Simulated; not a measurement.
# Response to strain in V2O3

Take V$_{2}$O$_{3}$ in the corundum structure (space group R-3c, No. 167; a = 4.775 Å, c = 14.229 Å (hexagonal axes); ferromagnetic) as the base. Axes: x lies along a and z along c of the hexagonal cell.

Strains are applied to the cell and any free atomic positions relax; under biaxial strain the out-of-plane vector relaxes too.

All numbers come from PBEsol (PAW; 420 eV plane waves; no spin-orbit coupling).

Notes on the quantities. pressure: mean of the normal stresses, compression positive; energy relative to the base: free energy F.

| change | pressure | energy relative to the base | space group | largest site moment |
|---|---|---|---|---|
| base | 0.0 GPa | 0 meV/atom | R-3c (No. 167) | 0.80 μB |
| biaxial strain +1.19 %, plane normal [001], relaxed out of plane | -2.5 GPa | +2.6 meV/atom | R-3c (No. 167) | 0.81 μB |
| isotropic strain −0.76 % | 6.1 GPa | +4.0 meV/atom | R-3c (No. 167) | 0.78 μB |
| uniaxial strain ε_xx = +1.17 % | -2.8 GPa | +1.4 meV/atom | C2/c (No. 15) | 0.81 μB |

The magnetic state is the one reached from the starting moments; the real material's order can differ, and small cells can't hold many antiferromagnetic ones. Without a gap, meshes like the base's 12×12×12 leave anisotropic stresses uncertain by several tenths of a GPa, and small strain energies with them. Stability against distortions was not tested. No Hubbard U is applied, and correlation can decide whether such a compound is a metal. The base started in P-1 and relaxed to R-3c at this level.
